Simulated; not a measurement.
A 97-atom cell of H interstitial started at a bond centre in wurtzite GaN, charge +1, off equilibrium (a step of a relaxation). All values below come from PBE, PAW (plane waves to 420 eV). 2×2×2 shifted k-points, no spin polarisation. The relaxation began from host sites, with small random moves. Other starts of this defect can end lower.

```
97
Lattice="9.655 0.000 0.000 0.000 11.149 0.000 0.000 0.000 10.486" Properties=species:S:1:pos:R:3 pbc="T T T"
Ga    -0.010     1.360     5.443
Ga    -0.011     3.737     2.583
Ga     1.648     0.928     2.615
Ga     1.685     4.744     5.250
N     -0.015     1.897     1.999
N     -0.020     4.011     4.475
N      1.648     0.906     4.623
N      1.654     4.656     1.952
Ga    -0.001     1.864    10.530
Ga    -0.026     3.693     7.867
Ga     1.634     0.910     7.917
Ga     1.611     4.647    10.464
N     -0.006     1.815     7.288
N      0.002     3.709     9.825
N      1.606     0.935     9.880
N      1.615     4.625     7.193
Ga    -0.007     7.437     5.231
Ga    -0.004     9.282     2.617
Ga     1.615     6.521     2.596
Ga     1.644    10.163     5.254
N     -0.004     7.438     1.962
N      0.009     9.293     4.590
N      1.616     6.546     4.593
N      1.612    10.220     1.985
Ga     0.003     7.433    10.473
Ga     0.001     9.282     7.871
Ga     1.612     6.508     7.859
Ga     1.613    10.214    10.498
N      0.001     7.439     7.208
N      0.003     9.290     9.844
N      1.610     6.499     9.828
N      1.612    10.223     7.226
Ga     3.200     1.869     5.275
Ga     3.206     3.754     2.584
Ga     4.826     0.928     2.629
Ga     4.820     4.640     5.230
N      3.213     1.855     1.983
N      3.217     3.702     4.586
N      4.827     0.933     4.595
N      4.820     4.644     1.966
Ga     3.225     1.861    10.493
Ga     3.214     3.717     7.862
Ga     4.830     0.920     7.874
Ga     4.833     4.646    10.476
N      3.218     1.850     7.217
N      3.224     3.709     9.834
N      4.829     0.933     9.849
N      4.830     4.646     7.207
Ga     3.244     7.442     5.244
Ga     3.233     9.289     2.601
Ga     4.829     6.502     2.606
Ga     4.826    10.219     5.249
N      3.233     7.438     1.962
N      3.248     9.286     4.580
N      4.827     6.489     4.579
N      4.828    10.230     1.971
Ga     3.222     7.431    10.470
Ga     3.220     9.288     7.873
Ga     4.831     6.492     7.858
Ga     4.834    10.220    10.482
N      3.221     7.432     7.216
N      3.216     9.291     9.844
N      4.829     6.500     9.829
N      4.833    10.220     7.223
Ga     6.422     1.843     5.245
Ga     6.438     3.717     2.608
Ga     8.047     0.942     2.650
Ga     8.017     4.688     5.258
N      6.439     1.868     1.992
N      6.465     3.723     4.587
N      8.020     0.883     4.580
N      8.022     4.673     1.952
Ga     6.434     1.864    10.501
Ga     6.431     3.713     7.850
Ga     8.022     0.908     7.923
Ga     8.046     4.648    10.459
N      6.441     1.843     7.234
N      6.436     3.710     9.826
N      8.052     0.932     9.891
N      8.063     4.616     7.192
Ga     6.428     7.430     5.240
Ga     6.432     9.291     2.610
Ga     8.039     6.514     2.612
Ga     8.018    10.149     5.246
N      6.436     7.436     1.961
N      6.406     9.274     4.579
N      8.058     6.555     4.580
N      8.047    10.216     1.983
Ga     6.440     7.433    10.479
Ga     6.430     9.283     7.865
Ga     8.050     6.511     7.862
Ga     8.045    10.214    10.507
N      6.437     7.426     7.215
N      6.441     9.293     9.841
N      8.049     6.502     9.825
N      8.052    10.218     7.222
H      0.071     3.037     4.817
```

Task: Which atoms (counted from 1) feel the largest forces, and how much energy is released by the end of this relaxation?

Result: 
```tsv
atom	Fx	Fy	Fz	size (eV/Å)
Ga2	0.12	0.65	-1.24	1.41
N6	0.79	-0.74	0.85	1.38
N8	-0.99	0.17	-0.10	1.01
Ga68	-0.65	0.66	-0.16	0.94
Ga67	-0.03	-0.24	-0.89	0.92
Ga34	0.44	-0.66	0.43	0.90
```
Relaxation lowers the energy by 0.32 eV.
